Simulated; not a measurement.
# The (10-10) surface of rhombohedral GeTe in its 1x1 cell (cut with top plane Ge + Te, bottom plane Ge + Te), relaxed from an ideal cut (the real face may reconstruct), with unlike faces, outermost plane spacing 1.22 Å in the ideal cut (in the relaxation 3 Ge–Te bonds formed; 1 Ge–Te bonds broke)

Level of theory: PBE (plane waves to 420 eV, PAW).

Set-up: 20 atoms, Ge10Te10, 11.0 Å thick at the start; mesh 6x3x1; 0.025 eV smearing; dipole correction on; all atoms relaxed; start symmetry kept, larger cells not searched; no spin, no spin-orbit, no U.

```
Property                                                                                              Value
-------------------------------------------------------------------  --------------------------------------
surface energy (mean of two unlike faces)                                                        0.28 J/m^2
surface energy before relaxation (mean of two unlike faces)                                       0.65 J/m²
ionisation potential (bulk valence edge below the top vacuum level)                                 4.46 eV
electron affinity (the ionisation potential less the bulk band gap)                                 3.90 eV
gap of the slab on its k-mesh                                                                       0.77 eV
highest filled level below the top vacuum level                                                     4.65 eV
energy released by relaxation                                                                       2.13 eV
cost                                                                 about 21 core-minutes (a rough figure)
```
